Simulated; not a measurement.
Starting structure for NH2 on the 1x1 (111) surface of fcc Ir, one in a 2x2 cell, started at the site 'top Ir'.

```xyz
19
Lattice="5.4744 0.0000 0.0000 -2.7372 4.7410 0.0000 0.0000 0.0000 26.0000" Properties=species:S:1:pos:R:3 pbc="T T T"
Ir     0.0000     1.5803     9.7031
Ir    -1.3686     3.9508     9.7031
Ir     2.7372     1.5803     9.7031
Ir     1.3686     3.9508     9.7031
Ir     1.3686     0.7902    11.8962
Ir     0.0000     3.1606    11.8962
Ir     4.1058     0.7902    11.8962
Ir     2.7372     3.1606    11.8962
Ir     0.0000     0.0000    14.1038
Ir    -1.3686     2.3705    14.1038
Ir     2.7372     0.0000    14.1038
Ir     1.3686     2.3705    14.1038
Ir     0.0000     1.5803    16.2969
Ir    -1.3686     3.9508    16.2969
Ir     2.7372     1.5803    16.2969
Ir     1.3686     3.9508    16.2969
N      0.0000     1.5803    18.4569
H      0.8200     1.5803    19.0369
H     -0.8200     1.5803    19.0369
```

Level of theory: PBE (plane waves to 420 eV, PAW).

Model: 19-atom slab, 6.6 Å thick at the start under the adsorbate (thin: gaps and levels are the slab's own), 6x6x1 mesh, Fermi-Dirac 0.1 eV, dipole correction, 8 atoms held, the rest relaxed; start symmetry kept, larger cells not searched; spin-polarised, no spin-orbit, no U, no dispersion correction. Held atoms (counted from 1): 1, 2, 3, 4, 5, 6, 7, 8.

Question: Which atoms move most when this structure relaxes, how far, and what energy is gained?

Answer: the energy falls by 0.36 eV. The run ends with a moment of 0.0 μB a cell. At the end it is bonded to Ir. In PBE it is, or lies within 0.03 eV of, the lowest of the starts that converged. Moves over a fifth of the largest (Å, atoms counted from 1):

```tsv
atom	Δx	Δy	Δz
H18	0.02	0.60	-0.20
H19	-0.02	0.60	-0.20
N17	0.00	0.24	-0.07
Ir13	0.00	0.00	0.13
```

Path of the relaxation:

```csv
step,E − E_final (eV),largest force component (eV/Å)
1,0.355,2.701
2,0.035,0.524
4,0.013,0.172
5,0.010,0.119
8,0.005,0.126
9,0.003,0.079
12,0.000,0.031
14,0.000,0.016
```
